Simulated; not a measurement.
The parent structure is Be₃N₂ (space group R3m, No. 160; a cell from a computed database, its experimental status unchecked).

```xyz
5
Lattice="1.4175 0.8184 4.8524 -1.4175 0.8184 4.8524 0.0000 -1.6368 4.8524" Properties=species:S:1:pos:R:3 pbc="T T T"
Be     0.0000     0.0000     2.0538
Be     0.0000     0.0000     9.9332
Be     0.0000     0.0000    13.2632
N      0.0000     0.0000    11.5849
N      0.0000     0.0000     4.2440
```

Cartesian axes are those of the cell as printed.

It is then changed as follows: biaxial strain +4.96 %, plane normal [001], relaxed out of plane (Cartesian); in-plane vectors clamped, the third vector and the atoms free.

Levels (PAW): PBEsol (420 eV, without spin-orbit coupling); r2SCAN (500 eV, scalar-relativistic without spin-orbit coupling).

The geometry is relaxed with PBEsol.

- PBEsol smallest direct gap: 3.54 eV
- PBEsol band gap: 2.73 eV
- PBEsol pressure: -14.20 GPa

### Question
How does going to r2SCAN change the smallest direct gap, band gap and pressure?

### Answer
The smallest direct gap rises by 0.75 eV, from 3.54 eV to 4.29 eV; the band gap goes up by 0.74 eV (2.73 eV → 3.47 eV); the pressure becomes more negative by 0.11 GPa, at -14.31 GPa, so it hardly changes.

Single points use the geometry relaxed with PBEsol. Their cutoffs differ, which may shift the pressure by as much as the small change seen here. Whether these cells are dynamically stable was not tested.
